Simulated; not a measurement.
Base system: InAs in the zinc blende structure (space group F-43m, No. 216; a = 6.187 Å). Axes: x, y, z lie along the cube axes.

All numbers come from plane-wave PAW DFT at the PBE level (unnamed code 420 eV), no spin-orbit coupling, earlier PAW set.

Base values:

```
Item                            Result
-----------------------------  -------
Pressure                       0.0 GPa
Shortest interatomic distance  2.679 Å
```

Perturbation: the cell is stretched by 5.47 % along y with no lateral relaxation, atoms relaxed at fixed cell.

Task: Predict the new energy relative to the base.

Result: The energy goes up by 19 meV/atom.

Task: What happens to the pressure?

Result: The pressure (mean of the normal stresses, compression positive) goes from zero to -2.3 GPa.

Task: What happens to the shortest interatomic distance?

Result: The shortest interatomic distance rises by 0.050 Å, from 2.679 Å to 2.729 Å.

The mesh was chosen for an insulator and is coarse for the gapless case. The cells carry an imposed strain or load. Stability against distortions was not tested. All final runs are without spin polarisation.
